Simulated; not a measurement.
The parent structure is LiI in the rock salt structure (space group Fm-3m, No. 225; a = 6.019 Å). Axes: x, y, z lie along the cube axes.

(Cell as relaxed with PBE.)

Levels (PAW): PBE (420 eV, no SOC); r2SCAN (500 eV, scalar-relativistic without spin-orbit coupling).

Each level relaxes its own structure.

```tsv
base	PBE	r2SCAN
volume per atom	27.26 Å³	27.25 Å³
lattice parameter a	6.019 Å	6.018 Å
band gap	4.25 eV	5.00 eV
```

Perturbation: uniaxial strain ε_zz = −0.74 %, all other strain components held at zero, atoms relaxed at fixed cell.

```csv
quantity,PBE,r2SCAN
"stress (xx, yy, zz, yz, xz, xy; compression positive)","(0.10, 0.10, 0.26, 0.00, 0.00, 0.00) GPa","(0.11, 0.11, 0.28, 0.00, 0.00, 0.00) GPa"
smallest direct gap,4.28 eV,5.16 eV
shift of the gap caused by the change,+0.02 eV,-0.02 eV
band gap,4.27 eV,4.99 eV
```

PBE's smallest direct gap lies 0.88 eV below r2SCAN's; PBE's shift of the gap caused by the change lies 0.04 eV above r2SCAN's; PBE's band gap lies 0.715 eV below r2SCAN's. Neither level is exact; r2SCAN is the comparison here, not a measurement.

With I present, leaving out spin-orbit coupling can change the band edges. No phonon test of stability was made.
